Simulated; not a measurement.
PbTiO3: Ge on a Pb site

The parent structure is a 10-atom supercell of PbTiO3 (space group P4mm, No. 99; a = 3.8589 Å, c = 4.2691 Å) at its relaxed geometry.

Perturbation: a neutral Ge on a Pb site, atoms relaxed at fixed cell, starting from a slightly rattled geometry.

Calculations: Kohn–Sham DFT with the PBEsol functional, run with PAW and 420 eV plane waves, without spin-orbit coupling, earlier PAW set. k-mesh 6×6×6 (Γ-centred); smearing 0.01 eV (Fermi–Dirac).

| quantity | base | changed | shift |
|---|---|---|---|
| shift of the substituted atom off its lattice site | – | 0.49 Å | – |

Final structure:

```
CELL_PARAMETERS angstrom
      3.85890    -3.85890     0.00000
      0.00000     3.85890    -4.26915
      0.00000     3.85890     4.26915
ATOMIC_POSITIONS crystal
  Ti 0.49923 0.27428 0.73851
  Ti 0.49927 0.76170 0.22597
  Ge 0.07127 0.99342 0.07882
  Pb 0.01687 0.51987 0.49806
  O  0.48804 0.05394 0.92395
  O  0.48814 0.56510 0.43515
  O  0.51233 0.08632 0.42699
  O  0.43122 0.52165 0.91057
  O  0.99340 0.02685 0.39456
  O  0.99341 0.59979 0.96755
```

The magnetic state is the one reached from the starting moments; the real material's order can differ, and small cells can't hold many antiferromagnetic ones. In so small a cell the defect repeats every few ångströms: this is an ordered compound, not a dilute defect. Seeded moments were not kept for Ge on a Pb site. Spin-polarised in the final run: Ge on a Pb site; the other runs are not. The defect cell is spin-polarised and ends with 0.0 μB.
